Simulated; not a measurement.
W2C: response to strain

Take W₂C in an ordered model cell built from the CdI₂ prototype (space group P-3m1, No. 164; relaxed with 0.1 eV smearing) as the base.

```yaml
crystal:
  lattice:
    - [3.03425, 0.00000, 0.00000]
    - [-1.51712, 2.62773, 0.00000]
    - [0.00000, 0.00000, 4.65832]
  atoms:
    - { symbol: C, position: [0.00000, 0.00000, 0.00000] }
    - { symbol: W, position: [0.33333, 0.66667, 0.25534] }
    - { symbol: W, position: [0.66667, 0.33333, 0.74466] }
```

Cartesian axes are those of the cell as printed.

Strains are applied to the cell and any free atomic positions relax; under biaxial strain the out-of-plane vector relaxes too; under stress the whole cell relaxes.

Levels (PAW): PBE-D3(BJ) (420 eV, no SOC); PBEsol-D3(BJ) (420 eV, scalar-relativistic without spin-orbit coupling).

The base cell above is that of PBE-D3(BJ); each level relaxes its own structures.

| case | shortest interatomic distance, PBE-D3(BJ) | shortest interatomic distance, PBEsol-D3(BJ) |
|---|---|---|
| biaxial strain −2.22 %, plane normal [001], relaxed out of plane | 211.1 pm | 209.5 pm |
| biaxial strain −1.39 %, plane normal [001], relaxed out of plane | 211.3 pm | 209.7 pm |
| biaxial strain −0.85 %, plane normal [001], relaxed out of plane | 211.4 pm | 209.8 pm |
| biaxial strain +0.90 %, plane normal [001], relaxed out of plane | 212.2 pm | 210.5 pm |
| biaxial strain +4.83 %, plane normal [001], relaxed out of plane | 215.0 pm | 213.3 pm |
| uniaxial strain ε_xx = −0.88 % | 211.1 pm | 209.5 pm |
| uniaxial strain ε_xx = +4.12 % | 211.6 pm | 210.1 pm |
| uniaxial strain ε_yy = −1.29 % | 210.5 pm | 208.9 pm |
| uniaxial strain ε_zz = +2.82 % | 213.5 pm | 211.9 pm |
| uniaxial stress, 1 GPa tension along z | 211.8 pm | 210.2 pm |

PBE-D3(BJ) lies above PBEsol-D3(BJ) in every row, by 1.5 pm to 1.7 pm. Near ties aside, they put the cases in the same order.

Stability under load was not tested beyond the relaxation. All final runs are without spin polarisation.
